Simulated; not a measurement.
## LaCoO3 (10 atoms a cell; ferromagnetic)

```cif
data_Co4La4O12
_chemical_formula_sum 'La4 Co4 O12'
_space_group_name_H-M_alt 'Imma'
_space_group_IT_number 74
_space_group_name_Hall '-I 2b 2'
_cell_length_a 5.32644
_cell_length_b 7.54232
_cell_length_c 5.42263
_cell_angle_alpha 90.000
_cell_angle_beta 90.000
_cell_angle_gamma 90.000
loop_
_atom_site_label
_atom_site_type_symbol
_atom_site_symmetry_multiplicity
_atom_site_Wyckoff_symbol
_atom_site_fract_x
_atom_site_fract_y
_atom_site_fract_z
_atom_site_occupancy
La1 La 4 e 0.00000 0.75000 0.00320 1
Co1 Co 4 b 0.00000 0.00000 0.50000 1
O1 O 4 e 0.00000 0.25000 0.43781 1
O2 O 8 g 0.25000 0.53388 0.25000 1
```
(The calculation used a cell of 10 atoms; values per cell refer to that cell.)

Level of theory: PBEsol (PAW, scalar-relativistic without spin-orbit coupling). Γ-centred 8×8×8 mesh, Fermi–Dirac width 0.05 eV.

```yaml
volume_per_atom: 10.89 Å³
density: 7.50 g/cm³
band_gap: zero
magnetic_state: ferromagnetic
total_energy: -2588.143 eV/atom (σ→0; compares only within this code and set-up)
```

The k-mesh was thinned below the usual density for a cell of low symmetry. The relaxation started from a triclinic (P-1) cell and ended in Imma; other phases, or distortions that need a larger cell, were not searched for. No Hubbard U is applied, and the run started ferromagnetic and ended with about 1 μB on each Co; the non-magnetic low-spin state was not compared. Real LaCoO3 is rhombohedral (R-3c) and, at low temperature, a non-magnetic low-spin insulator, so the metallic ferromagnet in Imma shown here is not its ground state.
